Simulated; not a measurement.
# Response to strain in SiC

Take SiC (space group P6_3mc, No. 186) as the base.

```
CELL_PARAMETERS angstrom
      3.09412     0.00000     0.00000
     -1.54706     2.67959     0.00000
      0.00000     0.00000    10.12917
ATOMIC_POSITIONS crystal
  Si 0.00000 0.00000 0.00031
  Si 0.00000 0.00000 0.50031
  Si 0.66667 0.33333 0.75025
  Si 0.33333 0.66667 0.25025
  C  0.00000 0.00000 0.81285
  C  0.00000 0.00000 0.31285
  C  0.66667 0.33333 0.56221
  C  0.33333 0.66667 0.06221
```

Cartesian axes are those of the cell as printed.

Strains are applied to the cell and any free atomic positions relax; under biaxial strain the out-of-plane vector relaxes too; under stress the whole cell relaxes.

Levels (PAW, earlier PAW set): PBE (420 eV, no SOC); r2SCAN (500 eV, without spin-orbit coupling).

The base cell above is that of PBE; each level relaxes its own structures.

```csv
case,"shift of the gap caused by the change, PBE","shift of the gap caused by the change, r2SCAN"
"biaxial strain −1.66 %, plane normal [001], relaxed out of plane",-0.13 eV,-0.13 eV
"biaxial strain −1.54 %, plane normal [001], relaxed out of plane",-0.12 eV,?
"biaxial strain −0.90 %, plane normal [001], relaxed out of plane",-0.07 eV,?
uniaxial strain ε_zz = −1.73 %,-0.02 eV,-0.01 eV
"uniaxial stress, 5 GPa compression along z",+0.02 eV,+0.02 eV
"strain tensor (xx, yy, zz, yz, xz, xy) = (+0.37, −0.58, +1.66, −0.30, −2.12, +1.21) %",-0.35 eV,?
"uniaxial stress, 0.5 GPa tension along x",-0.01 eV,-0.01 eV
tensor shear ε_xz = +1.93 %,-0.19 eV,?
```

Question: Complete the table.

Answer: 
- biaxial strain −1.54 %, plane normal [001], relaxed out of plane, shift of the gap caused by the change, r2SCAN: -0.12 eV
- biaxial strain −0.90 %, plane normal [001], relaxed out of plane, shift of the gap caused by the change, r2SCAN: -0.06 eV
- strain tensor (xx, yy, zz, yz, xz, xy) = (+0.37, −0.58, +1.66, −0.30, −2.12, +1.21) %, shift of the gap caused by the change, r2SCAN: -0.36 eV
- tensor shear ε_xz = +1.93 %, shift of the gap caused by the change, r2SCAN: -0.19 eV

The two levels differ by at most about 0.02 eV. Near ties aside, they put the cases in the same order.

Stability under load was not tested beyond the relaxation.
